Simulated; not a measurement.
Pressure series in MnAlGe

The reference is MnAlGe (space group P4/nmm, No. 129; a = 3.8495 Å, c = 5.8215 Å; ferromagnetic).

Cell and atoms are relaxed at each pressure.

Level of theory: plane-wave PAW DFT at the PBEsol level (unnamed code 420 eV), no spin-orbit coupling.

Notes on the quantities. enthalpy: H = E + PV relative to the base's energy.

```csv
variant,enthalpy,largest site moment,volume per atom
base,–,1.73 μB,14.38 Å³
pressure −2 GPa,-0.18 eV/atom,1.75 μB,14.60 Å³
pressure −1 GPa,-0.09 eV/atom,1.74 μB,14.49 Å³
pressure 0.3 GPa,+0.03 eV/atom,1.73 μB,14.35 Å³
pressure 0.7 GPa,+0.06 eV/atom,1.72 μB,14.31 Å³
pressure 1.5 GPa,+0.13 eV/atom,1.71 μB,14.22 Å³
pressure 3 GPa,+0.27 eV/atom,1.70 μB,14.08 Å³
pressure 5 GPa,+0.44 eV/atom,1.69 μB,13.90 Å³
pressure 7.5 GPa,+0.66 eV/atom,1.67 μB,13.69 Å³
pressure 10 GPa,+0.87 eV/atom,1.65 μB,13.49 Å³
```

The magnetic state is the one reached from the starting moments; the real material's order can differ, and small cells can't hold many antiferromagnetic ones. Load acts through the strain it causes; cell and atoms are relaxed under it. Stability against distortions was not tested. Competing high-pressure phases were not computed.
